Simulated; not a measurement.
# RuAl: strain along the normal

RuAl (CsCl type, Pm-3m, 13.192 Å³/atom at rest) under an equal strain ε in the (111) plane with the normal axis free, as in a coherent film. PBEsol in a plane-wave DFT program (PAW, default set), 420 eV, 19×19×19 Γ-centred mesh, Fermi-Dirac smearing 0.10 eV; ions are relaxed within the symmetry of each cell.

Here s stands for strain and y for normal strain.

```csv
strain (%),normal strain (%)
-1.25,0.86
-0.83,0.55
-0.42,0.27
0.00,0.00
0.42,-0.26
0.83,-0.51
1.25,-0.75
2.50,?
```

Taking a straight line for y over the 7 complete rows: Means: s 0, y 0.023. About the means, the sum of products is -3.1149 and the sum of squares of s is 4.8556; the slope is their ratio. Least squares gives y = 0.023 - 0.6415·s. Residuals (row less fit): 0.035, -0.005, -0.022, -0.023, -0.014, -0.001, 0.029; standard error 0.026 (degrees of freedom: 5). The slope, -0.64 ± 0.01, is the elastic response of the normal axis.

Predict the withheld y at s = 2.50 from the fit, and compare with the calculation.

y = 0.023 - 0.6415 × 2.50 = -1.581%. The calculation gives -1.40%, 0.181% above the prediction (8.0 % of the range of y with this row included). The row lies outside the fitted rows, so this is an extrapolation. From the scatter of the fitted rows alone, a prediction at this place has a standard error of 0.040%, so the miss is 4.5 times that.

One order more, fitted to all 13 runs of the series, follows each within 0.01, so the miss is the next term of a smooth law. In a metal these values are sensitive to mesh and smearing; energies are taken to zero smearing, stresses follow the free energy. Rows are the converged runs of the series near zero and its far end; series whose fitted rows scatter by over a few per cent of the range, as at a crossing or softening among them, aren't shown in this form. Most that stay on the fit to the last digits aren't either.
